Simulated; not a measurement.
For LiAlO2 (R-3m, No. 166; cell taken from a computed entry), PBE (PAW) gives:

lattice parameter a: 2.826 Å
c axis length: 14.351 Å

Problem. What does r²SCAN+rVV10 (PAW) give for the same quantities?

Solution. 
- lattice constant a: 2.792 Å (shrinks by 1.2 %)
- lattice parameter c: 14.103 Å (decreases by 1.7 %)

Changes are worked out from the printed values.

Unless a cell is named, each level is at its own relaxed cell (PBE 8.27, r²SCAN+rVV10 7.93 Å³/atom).

Caveats: the relaxation could not lower the start's symmetry, so the cell can be a saddle point above a distorted one (PBE, r²SCAN+rVV10). The program's density-functional and Hartree–Fock values are scalar-relativistic unless marked +SOC, with PAW data made under PBE.
